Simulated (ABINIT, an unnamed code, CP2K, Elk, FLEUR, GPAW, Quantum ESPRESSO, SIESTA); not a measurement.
**SnO (P4/nmm, 4 atoms in the cell) computed with different codes at matched settings**

Self-consistent single point.

```xyz
4
Lattice="3.8137 0.0000 0.0000 0.0000 3.8137 0.0000 0.0000 0.0000 4.8869" Properties=species:S:1:pos:R:3 pbc="T T T"
Sn     0.0000     1.9068     1.1502
Sn     1.9068     0.0000     3.7367
O      1.9068     1.9068     0.0000
O      0.0000     0.0000     0.0000
```

Shared settings, as the unnamed code writes them: kpoints.mp_grid.grid = 5 5 4; scf.occupations.method = fermi_dirac; scf.occupations.width = 0.0007 Ry. Potentials and cutoffs stand in the table.

```csv
code,model,pressure (GPa),largest force (eV/Å),gap on the mesh (eV),cutoff
CP2K,"LDA (Pade form), GPW, DZVP-MOLOPT-SR-GTH basis, GTH-PADE potentials (GTH_POTENTIALS)",-2.63,0.180,0.602,grid 450 Ry
GPAW,"LDA (Perdew-Wang 92), GPAW PAW datasets LDA (gpaw-data 1.0.1)",–,0.306,0.648,950 eV
Quantum ESPRESSO,"LDA (PZ), PSlibrary PAW (LDA, semicore) pseudopotentials",-3.92,0.116,0.642,55 Ry
SIESTA,"LDA PW92, numerical atomic orbitals DZP, PseudoDojo LDA standard norm-conserving potentials (rewritten from UPF to PSML)",-1.91,0.175,0.647,grid 300 Ry
Elk,"LDA (PW92), all-electron FP-LAPW, Elk's shipped species files, APW+lo basis with extra local orbitals",–,0.381,0.643,rgkmax 7.5
FLEUR,"LDA (Perdew-Zunger), all-electron FLAPW (FLEUR), scalar-relativistic valence",–,0.294,0.644,Kmax 4.4 1/bohr
ABINIT,"LDA (PW92), norm-conserving pseudopotentials (PseudoDojo nc-sr-04 LDA standard)",-3.00,0.198,0.642,1143 eV
unnamed code,"LDA (PW92), default PAW files made with PBE",-3.85,0.239,0.642,default
```

A dash marks a value that a program does not give, or that is left out as unsure.

Gaps are read on the mesh, which misses the zone corner M, where SnO has its conduction-band minimum, so the true gap at this level is smaller.

The spread over the programs that give each value: pressure within 2.01 GPa; largest force within 0.265 eV/Å (by size, whatever its direction); gap on the mesh within 0.046 eV.

CP2K and SIESTA use small atom-centred bases, whose incompleteness enters pressures, forces and empty levels differently from a plane-wave cutoff. Elk and FLEUR treat all electrons, but the usual bases taken here (sphere radii, linearisation, local orbitals, empty states) were not tested for convergence, so the values are no reference for the others. The unnamed code's pressure is given at a fixed set of plane waves, as the other plane-wave codes print theirs; with its correction for the finite basis it is -3.26 GPa (the shift of 0.60 GPa shows how far the cutoff is from converged). The pressure of GPAW is left out: its cutoff lies under the one at which its stress was checked. The same LDA comes in different parametrisations, which differ slightly. In the pressure, CP2K (by 1.23) and SIESTA (by 1.94) lie more than 1 GPa from the median of the plane-wave programs. In the force vectors, GPAW (by 0.087), Quantum ESPRESSO (by 0.102), SIESTA (by 0.394, as its forces point the opposite way) and Elk (by 0.163) lie more than 0.08 eV/Å from the median of the plane-wave programs.

The starting cell comes from a database of computed structures (which also holds hypothetical and non-ambient phases and stackings), without a prior relaxation at this level.

Keys are those of the unnamed code.
